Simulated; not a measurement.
Take Cu in the fcc (Cu type) structure (space group Fm-3m, No. 225; a = 3.5184 Å; relaxed with 0.1 eV smearing) as the base. Axes: x, y, z lie along the cube axes.

Level of theory: plane-wave PAW DFT at the LDA level (unnamed code 420 eV), no SOC.

Before the change:

```
Property                        Result
-----------------------------  -------
Pressure                       0.0 GPa
Shortest interatomic distance  2.488 Å
```

Perturbation: tensor shear ε_xy = +1.71 % (engineering shear γ = 0.0342); the atoms relax in the strained cell.

**Question.** Predict the new pressure.

**Answer.** The pressure (mean of the normal stresses, compression positive) goes from zero to 0.2 GPa.

**Question.** What does the calculation give for the shortest interatomic distance after the change?

**Answer.** The shortest interatomic distance shrinks by 0.043 Å to 2.445 Å.

**Question.** Estimate the effect on the energy relative to the base.

**Answer.** The energy goes up by 4.0 meV/atom.

Whether these cells are dynamically stable was not tested. All final runs are without spin polarisation.
